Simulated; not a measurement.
Worked sum: surface energy of the Ag(100) slab, the mean of its two faces

We look at the surface energy of the Ag(100) slab, the mean of its two faces. Reaction: 11 Ag (fcc) → cell A.

A: a slab of Ag (fcc, Fm-3m) cut along (100), 11 atoms, square cell of 2.93 Å (8.6 Å²), symmetry P4/mmm, 20.7 Å thick under 16 Å of vacuum, in-plane vectors held at the crystal's; planes from bottom to top: Ag × 11; all atoms within 0.5 Å of the crystal's sites, so no reconstruction; spin state with PBE: run without spin.

Method: PAW, neutral cells at 0 K with nuclei at rest, on structures from PBE. The program runs with its default PAW set. A dispersion term (D3(BJ), or D4 for r2SCAN) was computed beside these levels and is taken off wherever the name lacks it.

Total energies of the cells in eV, at zero smearing width. They compare only within one column; the weights balance every element.

```
cell             atoms  weight           PBE
---------------  -----  ------  ------------
A: Ag(100) slab     11      +1  -83495.20469
Ag (fcc)             1     −11   -7590.55452
```

PBE: (-83495.20469) − 11 × (-7590.55452) = 0.8950 eV; dividing by 2 × 8.602 Å² and converting at 16.022 J/m² per eV/Å² gives 0.83 J/m².
